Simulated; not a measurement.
A structure of Pt-slab on Ru-slab (a run towards one local minimum of the spacing) (facing Pt atop Ru, held by symmetry; layers strained to one cell) off equilibrium:

```yaml
crystal:
  lattice:
    - [2.66752, 0.00000, 0.00000]
    - [-1.33376, 2.31014, 0.00000]
    - [0.00000, 0.00000, 33.75000]
  atoms:
    - { symbol: Ru, position: [0.33333, 0.66667, 0.26667] }
    - { symbol: Ru, position: [0.66667, 0.33333, 0.32993] }
    - { symbol: Ru, position: [0.33333, 0.66667, 0.39319] }
    - { symbol: Ru, position: [0.66667, 0.33333, 0.45644] }
    - { symbol: Pt, position: [0.66667, 0.33333, 0.53164] }
    - { symbol: Pt, position: [0.00000, 0.00000, 0.59887] }
    - { symbol: Pt, position: [0.33333, 0.66667, 0.66610] }
    - { symbol: Pt, position: [0.66667, 0.33333, 0.73333] }
```

Calculation: PBE+D3(BJ) (plane waves to 420 eV, PAW). No spin–orbit coupling; the runs are not spin-polarised. Its k-point mesh 18×18×1, Fermi–Dirac width 0.05 eV. A dipole correction is on.

Problem. What forces act on the atoms (eV/Å, in the order given)?

Solution. 
```csv
atom,Fx,Fy,Fz
Ru1,0.000,0.000,0.305
Ru2,0.000,0.000,-0.219
Ru3,0.000,0.000,0.355
Ru4,0.000,0.000,-0.528
Pt5,0.000,0.000,-0.932
Pt6,0.000,0.000,0.130
Pt7,0.000,0.000,-0.198
Pt8,0.000,0.000,1.089
```
